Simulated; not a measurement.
Consider a 16-atom cell of (Mg,Zn)O started in the rock salt structure, site fractions Mg 0.125, Zn 0.875, short-range order -0.14 in the first shell of the mixed sites (0 is random, a negative value favours unlike neighbours), space group Fm-3m at the end, an ordered arrangement that its symmetry holds. Its start:

```xyz
16
Lattice="0.0000 4.3201 4.3201 4.3201 0.0000 4.3201 4.3201 4.3201 0.0000" Properties=species:S:1:pos:R:3 pbc="T T T"
Zn     0.0000     0.0000     0.0000
Mg     2.1601     2.1601     0.0000
Zn     2.1601     0.0000     2.1601
Zn     4.3201     2.1601     2.1601
Zn     0.0000     2.1601     2.1601
Zn     2.1601     4.3201     2.1601
Zn     2.1601     2.1601     4.3201
Zn     4.3201     4.3201     4.3201
O      2.1601     2.1601     2.1367
O      4.3201     4.3201     2.1601
O      4.3435     2.1601     4.3201
O      6.4802     4.2967     4.3201
O      2.1601     4.3435     4.3201
O      4.2967     6.4802     4.3201
O      4.3201     4.3201     6.4802
O      6.4802     6.4802     6.5036
```

The mixing enthalpy is taken against the end members in the rock salt type (which need not be the stable form of ZnO), relaxed in the same cell and mesh.

Computed with PBE (plane waves to 420 eV, PAW). Scalar-relativistic, without spin–orbit coupling; PBE gaps are too small against experiment. Its k-point mesh 4×4×4, Fermi–Dirac width 0.01 eV.

### Question
Predict the alloy's volume, bond lengths, mixing enthalpy and gap.

### Answer
* **volume per atom**: 10.08 Å³
* **O–Zn bonds**: 2.163 Å on average, from 2.160 to 2.181 (42)
* **Mg–O bonds**: 2.139 Å on average, from 2.139 to 2.139 (6)
* **mixing enthalpy per site of the mixed sublattice**: -3 meV
* **departure of the mean lattice parameter from Vegard's line**: under 0.15 %, inside the noise of the relaxations
* **PBE gap over the mesh and listed points off it**: 0.94 eV
